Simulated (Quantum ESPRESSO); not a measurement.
Input and output of a self-consistent single point for a sheet of SnS2 (3 atoms in the cell) (Quantum ESPRESSO).

Computed with PBE, GBRV 1.5 ultrasoft (PBE) pseudopotentials (plane waves; Quantum ESPRESSO).

```
SnS2
1.0
    3.52403     0.00000     0.00000
   -1.76201     3.05190     0.00000
    0.00000     0.00000    16.93630
Sn S
1 2
Direct
  0.00000   0.00000   0.50000
  0.33333   0.66667   0.58669
  0.66667   0.33333   0.41331
```

Reference input (self-consistent single point, DFT, PBE, plane waves, GBRV 1.5 ultrasoft (PBE) pseudopotentials): ecutwfc = 40 Ry; ecutrho = 200 Ry; occupations = smearing; smearing = fd; degauss = 0.0073499 Ry; potentials = {Sn: sn_pbe_v1.4.uspp.F.UPF, S: s_pbe_v1.4.uspp.F.UPF}; K_POINTS = automatic 9 9 1 0 0 0; conv_thr = 1e-10 Ry; mixing_beta = 0.3. This run's input differs from it in these lines:

```diff
@@ -21,3 +21,3 @@
 &ELECTRONS
-  conv_thr = 1.0d-10
+  conv_thr = 7.3e-07
   mixing_beta = 0.3
```

Log, with long lists cut:

```
     Self-consistent Calculation

     iteration #  1     ecut=    40.00 Ry     beta= 0.30

     negative rho (up, down):  2.147E-05 0.000E+00

     total energy              =    -207.46400866 Ry
     estimated scf accuracy    <       0.50727311 Ry

     iteration #  2     ecut=    40.00 Ry     beta= 0.30

     negative rho (up, down):  1.002E-05 0.000E+00

     total energy              =    -207.48392576 Ry
     estimated scf accuracy    <       0.10651976 Ry

     iteration #  3     ecut=    40.00 Ry     beta= 0.30

     negative rho (up, down):  1.243E-05 0.000E+00

     total energy              =    -207.49801894 Ry
     estimated scf accuracy    <       0.01280242 Ry

   [... 4 blocks of this kind left out ...]

     iteration #  8     ecut=    40.00 Ry     beta= 0.30

     negative rho (up, down):  3.299E-05 0.000E+00

     total energy              =    -207.50070431 Ry
     estimated scf accuracy    <       0.00003121 Ry

     iteration #  9     ecut=    40.00 Ry     beta= 0.30

     negative rho (up, down):  3.830E-05 0.000E+00
     End of self-consistent calculation

     the Fermi energy is    -0.8012 ev

!    total energy              =    -207.50071166 Ry
     estimated scf accuracy    <       0.00000054 Ry
     smearing contrib. (-TS)   =      -0.00000516 Ry
     internal energy E=F+TS    =    -207.50070650 Ry

     convergence has been achieved in   9 iterations

     negative rho (up, down):  3.830E-05 0.000E+00

     Forces acting on atoms (cartesian axes, Ry/au):

     atom    1 type  1   force =     0.00000000    0.00000000    0.00000000
     atom    2 type  2   force =    -0.00000000   -0.00000000    0.03585200
     atom    3 type  2   force =     0.00000000   -0.00000000   -0.03585200

     Total force =     0.050702     Total SCF correction =     0.000418

     negative rho (up, down):  3.830E-05 0.000E+00
          total   stress  (Ry/bohr**3)                   (kbar)     P=       31.92
   0.00025757  -0.00000000  -0.00000000           37.89       -0.00       -0.00
  -0.00000000   0.00025757  -0.00000000           -0.00       37.89       -0.00
   0.00000000   0.00000000   0.00013579            0.00        0.00       19.97

   JOB DONE.
```

The run converged in 9 iterations. Against the reference run the free energy is nearly the same (within 1 meV/atom), the largest force goes from 0.910 to 0.922 eV/Å and the gap on the mesh hardly changes (1.731 to 1.732 eV).

The starting cell was generated: these elements placed on a structure prototype, without a prior relaxation; it need not be a known phase or ordering of this composition. Its lattice was rescaled in the plane by a random factor within 2.5 % of one.

Cost on one core of a shared machine: roughly 40 s.
